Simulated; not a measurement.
## NiPbO₃ (space group R3c, No. 161; non-magnetic; a cell from a computed database, its experimental status unchecked)

```xyz
10
Lattice="2.6949 1.5559 4.3337 -2.6949 1.5559 4.3337 0.0000 -3.1118 4.3337" Properties=species:S:1:pos:R:3 pbc="T T T"
Ni     0.0000     0.0000     0.0084
Ni     0.0000     0.0000     6.5089
Pb     0.0000     0.0000     9.9254
Pb     0.0000     0.0000     3.4249
O      0.4351     1.5962     7.5189
O     -1.5999    -0.4213     7.5189
O      1.1648    -1.1749     7.5189
O      1.5301     0.3810     5.3520
O     -0.4351    -1.5156     5.3520
O     -1.0950     1.1346     5.3520
```

Calculations: Kohn–Sham DFT with the PBEsol functional, run with PAW and 420 eV plane waves, without spin-orbit coupling. k-mesh 11×11×11 (Γ-centred); smearing 0.05 eV (Fermi–Dirac).

```json
{
  "volume_per_atom": "10.90 Å³",
  "density": "9.56 g/cm³",
  "band_gap": "zero",
  "total_energy": "-3847.830 eV/atom (σ→0; compares only within this code and set-up)"
}
```

Whether these cells are dynamically stable was not tested. Seeded moments were not kept for the base. No Hubbard U is applied and the magnetic state is the run's own (NiPbO3 non-magnetic); small cells can't hold the antiferromagnetic order that many such compounds have, so gaps and moments can be off. The final runs are not spin-polarised.
